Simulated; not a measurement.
# (BeTe)6/(ZnS)6 zinc blende (001) superlattice on BeTe

A (001) superlattice of 6 double layers of BeTe and 6 of ZnS (both in the zinc blende type), in-plane lattice that of BeTe; the cell holds Be6Te6Zn6S6; its two interfaces are unlike, and offsets are their mean. Offsets are the edge of ZnS less that of BeTe.

Levels used, each named beside its values: PBE (plane waves to 420 eV, PAW); HSE06 (plane waves to 420 eV, PAW). Geometries and values that name no level are of the first. Spin–orbit coupling is left out; with elements this heavy it can move edges by tenths of an eV. Its k-point mesh 6×6×1, Fermi–Dirac width 0.01 eV. HSE06 ran on meshes of its own (5×5×4); its edges and gaps are taken over the mesh and over extra points off it, mostly where PBE has its edges.

- period = 32.56 Å
- in-plane lattice vector = 4.005 Å
- strain of bulk ZnS held on this lattice, in plane and along the normal = +4.05 %, then -4.83 %
- PBE gap of the superlattice over the mesh and listed points off it = 1.26 eV
- valence offset, ZnS less BeTe (PBE) = -0.80 eV
- conduction offset, ZnS less BeTe (PBE) = -1.13 eV
- alignment (PBE) = type II (staggered)
- valence offset, ZnS less BeTe (HSE06 edges on the PBE line-up) = -1.07 eV
- conduction offset, ZnS less BeTe (HSE06 edges on the PBE line-up) = -0.88 eV
- alignment (HSE06 edges on the PBE line-up) = type II (staggered)

```
CELL_PARAMETERS angstrom
      4.00514     0.00000     0.00000
      0.00000     4.00514     0.00000
      0.00000     0.00000    32.56288
ATOMIC_POSITIONS crystal
  Be 0.00000 0.00000 0.99288
  Te 0.50000 0.00000 0.03639
  Be 0.50000 0.50000 0.07964
  Te 0.00000 0.50000 0.12312
  Be 0.00000 0.00000 0.16658
  Te 0.50000 0.00000 0.21003
  Be 0.50000 0.50000 0.25350
  Te 0.00000 0.50000 0.29695
  Be 0.00000 0.00000 0.34042
  Te 0.50000 0.00000 0.38388
  Be 0.50000 0.50000 0.42752
  Te 0.00000 0.50000 0.47029
  Zn 0.00000 0.00000 0.52224
  S  0.50000 0.00000 0.56231
  Zn 0.50000 0.50000 0.60225
  S  0.00000 0.50000 0.64201
  Zn 0.00000 0.00000 0.68182
  S  0.50000 0.00000 0.72159
  Zn 0.50000 0.50000 0.76140
  S  0.00000 0.50000 0.80117
  Zn 0.00000 0.00000 0.84097
  S  0.50000 0.00000 0.88074
  Zn 0.50000 0.50000 0.92053
  S  0.00000 0.50000 0.96084
```
